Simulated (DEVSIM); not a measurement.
System: Co/Ta2O5/p-GaAs capacitor, at 300 K.

| layer (left to right) | material | thickness (nm) | Na (cm⁻³) |
|---|---|---|---|
| 1 | Ta2O5 | 28.0 | - |
| 2 | GaAs | 680 | 1.8e18 |

Metal gate on the left, work function 5 eV. Fixed charge at the semiconductor interface 2.6e12 cm⁻² (in units of +e); interface traps 4.4e12 cm⁻² eV⁻¹, uniform in energy, neutral level at 0.7 of the gap above the valence band.

This is a model device: material constants are rounded textbook-type values typed into the input, and sizes, dopings and lifetimes were drawn at random. Values at 300 K.

```csv
parameter,Ta2O5,GaAs
gap (eV),4.4,1.424
affinity (eV),3.3,4.07
permittivity,24,12.9
Nc (cm⁻³),-,4.7e17
Nv (cm⁻³),-,9e18
```

DEVSIM, 1D Poisson equation in equilibrium, Boltzmann statistics, complete ionisation; no quantum confinement or tunnelling. Metal contacts follow the ideal Schottky-Mott rule: no Fermi-level pinning, no interface dipoles.

### Question
Tabulate band edges, carrier densities and field at 0.8 V on the gate.

### Answer
Energies count from the Fermi level of the right contact; mesh points crowd at the junctions.

```tsv
x (μm)	Ec (eV)	Ev (eV)	n (cm⁻³)	p (cm⁻³)	field (V/cm)
0.000	0.900	-3.500	< 1e2	< 1e2	130000
0.001243	0.916	-3.483	< 1e2	< 1e2	130000
0.003551	0.947	-3.453	< 1e2	< 1e2	130000
0.008273	1.010	-3.390	< 1e2	< 1e2	130000
0.01907	1.153	-3.247	< 1e2	< 1e2	130000
0.02412	1.220	-3.180	< 1e2	< 1e2	130000
0.02667	1.254	-3.146	< 1e2	< 1e2	130000
0.02821	0.515	-0.909	1.0e9	4900	650000
0.02964	0.606	-0.818	3.1e7	160000	620000
0.03273	0.784	-0.640	32000	1.6e8	540000
0.03923	1.080	-0.344	< 1e2	1.5e13	370000
0.05984	1.380	-0.044	< 1e2	1.6e18	8500
0.09623	1.382	-0.042	< 1e2	1.8e18	≈ 0
0.1679	1.382	-0.042	< 1e2	1.8e18	≈ 0
0.3903	1.382	-0.042	< 1e2	1.8e18	≈ 0
0.5575	1.382	-0.042	< 1e2	1.8e18	≈ 0
0.6371	1.382	-0.042	< 1e2	1.8e18	≈ 0
0.6749	1.382	-0.042	< 1e2	1.8e18	≈ 0
0.6963	1.382	-0.042	< 1e2	1.8e18	≈ 0
0.7028	1.382	-0.042	< 1e2	1.8e18	≈ 0
0.7062	1.382	-0.042	< 1e2	1.8e18	≈ 0
0.7080	1.382	-0.042	< 1e2	1.8e18	≈ 0
```
